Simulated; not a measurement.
**A computed series for TaN: pressure series**

Start from TaN (space group P-6m2, No. 187; a = 2.950 Å, c = 2.898 Å).

Cell and atoms are relaxed at each pressure.

Level of theory: PBE, scalar-relativistic without spin-orbit coupling, earlier PAW set.

Two rows of this table had their results exchanged by mistake.

```csv
pressure,volume per atom (Å³),shortest distance (Å),band gap
pressure −2 GPa,10.99,2.241,zero
pressure −1 GPa,10.95,2.238,zero
pressure 1.8 GPa,10.12,2.181,zero
pressure 4.2 GPa,10.79,2.227,zero
pressure 9 GPa,10.65,2.218,zero
pressure 18 GPa,10.41,2.201,zero
pressure 30 GPa,10.86,2.232,zero
pressure 45 GPa,9.82,2.160,zero
pressure 60 GPa,9.55,2.140,zero
```

Problem. Which two?

Solution. The rows for pressure 1.8 GPa and pressure 30 GPa: the volume has to fall steadily with pressure, so 10.86 Å³ belongs to pressure 1.8 GPa and 10.12 Å³ to pressure 30 GPa.

A case with no gap was solved on a k-mesh chosen for an insulator, which is coarse for it. Spin-orbit coupling, missing from the scalar runs, can matter with Ta. Load acts through the strain it causes; cell and atoms are relaxed under it. No phonon test of stability was made. Competing high-pressure phases were not computed. The final runs are not spin-polarised. This is not the structure that TaN has at room temperature and ambient pressure. The zero or small gap of TaN can change with the level of theory.
